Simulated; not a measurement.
Effect of biaxial strain −3.00 %, plane normal [001], relaxed out of plane on ZnS

Consider ZnS in the wurtzite structure (space group P6_3mc, No. 186; a = 3.782 Å, c = 6.208 Å). Axes: x lies along a and z along c of the hexagonal cell.

Modification: compressive biaxial strain of 3.00 % in the plane normal to [001], as in epitaxy on a mismatched substrate; the out-of-plane cell vector and the atoms relax.

Calculations: plane-wave PAW DFT at the PBEsol level (unnamed code 420 eV), scalar-relativistic without spin-orbit coupling. Γ-centred 10×10×6 mesh, Fermi–Dirac width 0.05 eV.

The volume per atom shrinks by 0.79 Å³, from 19.23 Å³ to 18.44 Å³ and the space group remains P6_3mc (No. 186). The shortest interatomic distance drops by 0.034 Å (2.319 Å → 2.285 Å) and the pressure (mean of the normal stresses, compression positive) goes from zero to 3.40 GPa. The band gap decreases by 0.04 eV to 2.11 eV and the gap character is still direct at Γ. The width of the top valence band grows by 0.271 eV to 2.51 eV and the electron mass goes from 0.16 mₑ along c, 0.18 mₑ across (at Γ) to 0.14 mₑ along c, 0.20 mₑ across (at Γ). The valence-band top at Γ (three highest levels, from the VBM) changes from 0.00, 0.00, -0.09 eV to 0.00, 0.00, -0.41 eV and the out-of-plane strain comes out as +1.92 %. The ratio −ε⊥/ε∥ is 0.64 and the mean in-plane stress (compression positive) is +5.1 GPa.

Final structure (turned so that z lies along the plane normal):

```xyz
4
Lattice="3.6687 0.0000 0.0000 1.8343 3.1772 0.0000 0.0000 0.0000 6.3267" Properties=species:S:1:pos:R:3 pbc="T T T"
Zn     1.8343     1.0591     0.0338
Zn     3.6687     2.1181     3.1972
S      1.8343     1.0591     2.3387
S      3.6687     2.1181     5.5020
```

Cost of the whole job for the changed cell (relaxation, final SCF and bands): around 70 core-seconds (rough).

Effective masses come from finite differences of ±0.01 Å⁻¹. Stability against distortions was not tested.
